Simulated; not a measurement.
MgO (Fm-3m), PBEsol, rigid bands run with an electronic-structure code: Condition of this run: hydrostatic pressure 5 GPa (the target of the relaxation). band gap 4.91 eV, N_c = 5.32e18 cm⁻³ and N_v = 2.92e20 cm⁻³ at 300 K, conductivity masses of 0.362 mₑ (electrons) and 2.25 mₑ (holes). Take k_BT = 0.02585 eV.

A film of it is 3 nm thick. Estimate the confinement energies in an infinite well.

ħ²π²/(2m t²) = 0.376 eV·nm²/(m/mₑ × t²) gives 115 meV for electrons and 18.6 meV for holes, so the gap would widen to about 5.04 eV. Finite barriers and nonparabolic bands lower this, and with several valleys or bands the heaviest mass along the normal sets the lowest level, not this average.

What thermal injection velocity √(2k_BT/πm) limits a ballistic channel?

8.94e6 cm/s for electrons and 3.59e6 cm/s for holes, a ratio of √(m_h/m_e) = 2.49, for dilute carriers.

Find the intrinsic carrier density and the intrinsic Fermi level.

n_i = √(N_c N_v) exp(−E_g/2k_BT) = 3.94e19 × exp(−94.96) = 2.3e-22 cm⁻³. The level lies (k_BT/2) ln(N_v/N_c) = 52 meV from mid-gap (positive towards the conduction band). Each 0.1 eV added to the gap lowers n_i by a factor of 6.9.

Rigid, parabolic bands with the computed gap; masses take one relaxation time for all states. Spin-orbit coupling is left out.
